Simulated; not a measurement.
A structure of antipolar orthorhombic HfO2 with two Al and one O vacancy, 48 sites off equilibrium:

```yaml
crystal:
  lattice:
    - [10.21160, 0.00000, 0.00000]
    - [0.00000, 10.09349, 0.00000]
    - [0.00000, 0.00000, 5.26872]
  atoms:
    - { symbol: Al, position: [0.39940, 0.11054, 0.50819] }
    - { symbol: Hf, position: [0.87644, 0.11350, 0.47698] }
    - { symbol: Hf, position: [0.11613, 0.87799, 0.53838] }
    - { symbol: Hf, position: [0.62064, 0.88375, 0.54567] }
    - { symbol: Hf, position: [0.35955, 0.90383, 0.95295] }
    - { symbol: Hf, position: [0.87451, 0.88294, 0.97442] }
    - { symbol: Al, position: [0.09071, 0.11812, 0.05420] }
    - { symbol: Hf, position: [0.62160, 0.11457, 0.05431] }
    - { symbol: Hf, position: [0.12953, 0.36864, 0.54553] }
    - { symbol: Hf, position: [0.62875, 0.38213, 0.53619] }
    - { symbol: Hf, position: [0.37561, 0.62519, 0.45279] }
    - { symbol: Hf, position: [0.87416, 0.61028, 0.47361] }
    - { symbol: Hf, position: [0.12334, 0.61107, 0.03550] }
    - { symbol: Hf, position: [0.62364, 0.62207, 0.04476] }
    - { symbol: Hf, position: [0.38459, 0.39536, 0.94050] }
    - { symbol: Hf, position: [0.87827, 0.37995, 0.97542] }
    - { symbol: O, position: [0.50064, 0.48456, 0.25817] }
    - { symbol: O, position: [0.00213, 0.47705, 0.27081] }
    - { symbol: O, position: [0.00372, 0.51253, 0.74850] }
    - { symbol: O, position: [0.50198, 0.52145, 0.73774] }
    - { symbol: O, position: [0.25401, 0.51962, 0.74338] }
    - { symbol: O, position: [0.75142, 0.51983, 0.77158] }
    - { symbol: O, position: [0.25077, 0.46339, 0.22283] }
    - { symbol: O, position: [0.75039, 0.47801, 0.24993] }
    - { symbol: O, position: [0.27413, 0.98883, 0.60084] }
    - { symbol: O, position: [0.75092, 0.02092, 0.75147] }
    - { symbol: O, position: [0.25245, 0.05625, 0.10039] }
    - { symbol: O, position: [0.74742, 0.97896, 0.26984] }
    - { symbol: O, position: [0.00120, 0.97692, 0.25513] }
    - { symbol: O, position: [0.49010, 0.98550, 0.26393] }
    - { symbol: O, position: [0.50031, 0.02753, 0.77309] }
    - { symbol: O, position: [0.00607, 0.01958, 0.78071] }
    - { symbol: O, position: [0.31348, 0.26899, 0.64455] }
    - { symbol: O, position: [0.80757, 0.28632, 0.63725] }
    - { symbol: O, position: [0.19375, 0.71275, 0.36420] }
    - { symbol: O, position: [0.69157, 0.71227, 0.37770] }
    - { symbol: O, position: [0.44005, 0.71965, 0.12500] }
    - { symbol: O, position: [0.94327, 0.70996, 0.14098] }
    - { symbol: O, position: [0.05760, 0.27602, 0.87862] }
    - { symbol: O, position: [0.55997, 0.28845, 0.87864] }
    - { symbol: O, position: [0.05367, 0.21093, 0.36240] }
    - { symbol: O, position: [0.54306, 0.21682, 0.37646] }
    - { symbol: O, position: [0.44740, 0.78427, 0.63510] }
    - { symbol: O, position: [0.93842, 0.78183, 0.64535] }
    - { symbol: O, position: [0.18748, 0.78810, 0.87559] }
    - { symbol: O, position: [0.69233, 0.78970, 0.87860] }
    - { symbol: O, position: [0.80351, 0.21222, 0.14475] }
```

Method: PBE (plane waves to 420 eV, PAW). Spin–orbit coupling is left out. Its k-point mesh 2×2×4, Fermi–Dirac width 0.01 eV.

What forces act on the atoms (eV/Å, in the order given), and what is the pressure?


```csv
atom,Fx,Fy,Fz
Al1,0.150,-0.098,-0.024
Hf2,-0.070,-0.003,0.150
Hf3,0.082,0.173,0.052
Hf4,0.096,-0.093,-0.186
Hf5,0.010,-0.287,0.126
Hf6,0.033,-0.009,0.099
Al7,0.060,-0.060,-0.040
Hf8,0.011,-0.013,0.070
Hf9,-0.052,0.127,-0.020
Hf10,-0.125,0.201,-0.061
Hf11,0.215,-0.123,0.131
Hf12,0.050,-0.096,0.030
Hf13,0.032,-0.249,-0.071
Hf14,0.078,-0.153,-0.118
Hf15,0.038,0.033,0.070
Hf16,-0.134,0.192,0.028
O17,-0.035,-0.209,0.078
O18,0.034,-0.087,0.027
O19,-0.007,0.140,-0.055
O20,-0.040,-0.027,-0.113
O21,-0.093,0.069,0.136
O22,0.032,0.126,0.067
O23,-0.009,-0.044,0.014
O24,0.035,-0.093,-0.097
O25,0.009,0.079,0.025
O26,-0.031,0.120,-0.076
O27,-0.061,0.281,0.017
O28,0.080,-0.128,0.063
O29,0.035,0.001,-0.197
O30,-0.086,-0.022,0.003
O31,-0.086,0.331,-0.117
O32,0.018,0.100,0.100
O33,0.157,-0.178,-0.077
O34,0.077,-0.044,0.045
O35,0.013,0.025,-0.053
O36,0.048,0.056,0.051
O37,-0.130,0.155,-0.030
O38,-0.054,0.037,-0.020
O39,0.060,-0.168,0.040
O40,-0.030,-0.040,0.013
O41,0.067,-0.078,-0.191
O42,-0.325,-0.133,-0.035
O43,0.011,-0.036,0.073
O44,-0.145,0.056,0.058
O45,-0.084,0.131,-0.027
O46,-0.001,0.088,0.005
O47,0.067,-0.049,0.036
```

Pressure: -2.41 GPa.
